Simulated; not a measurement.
**BeSe under a change: uniaxial strain ε_zz = −0.50 %**

The reference is BeSe in the zinc blende structure (space group F-43m, No. 216; a = 5.178 Å). Axes: x, y, z lie along the cube axes.

The change: the cell is compressed by 0.50 % along z with no lateral relaxation; the atoms relax in the strained cell.

Level of theory: Kohn–Sham DFT with the PBE functional, run with PAW and 420 eV plane waves, without spin-orbit coupling. Γ-centred 11×11×11 mesh, Fermi–Dirac width 0.05 eV.

```tsv
quantity	base	changed	shift
volume per atom	17.35 Å³	17.26 Å³	-0.09 Å³
space group	F-43m (No. 216)	I-4m2 (No. 119)	–
shortest interatomic distance	4.237 bohr	4.230 bohr	-0.007 bohr
energy relative to the base (free energy F)	0 meV/atom	+0.2 meV/atom	+0.2 meV/atom
band gap	2.67 eV	2.62 eV	-0.05 eV
gap character	–	indirect, Γ → M	–
smallest direct gap	4.22 eV	4.24 eV	+0.02 eV
electron mass	0.90 mₑ along k, 0.27 mₑ across (at X)	0.89 mₑ along k, 0.27 mₑ across (at X)	–
hole mass	–	0.24 mₑ along z, 0.48 mₑ across (at Γ)	–
valence-band top at Γ (three highest levels, from the VBM)	0.00, 0.00, 0.00 eV	0.00, -0.03, -0.03 eV	–
valley order (the lowest conduction-band minima on the path, energy above the VBM, named in the base's zone)	X along ⟨100⟩ 2.67 eV	X along [001] 2.62 eV; X along [100] 2.66 eV	–
stress (xx, yy, zz, yz, xz, xy; compression positive)	–	(0.26, 0.26, 0.65, 0.00, 0.00, 0.00) GPa	–
```

Cost of the whole job for the changed cell (relaxation, final SCF and bands): roughly 15 core-seconds.

Masses are band curvatures over ±0.01 Å⁻¹ around the edge. Along k means along the line from Γ to the band edge. Stability against distortions was not tested. k-point labels follow each cell's own Brillouin zone.
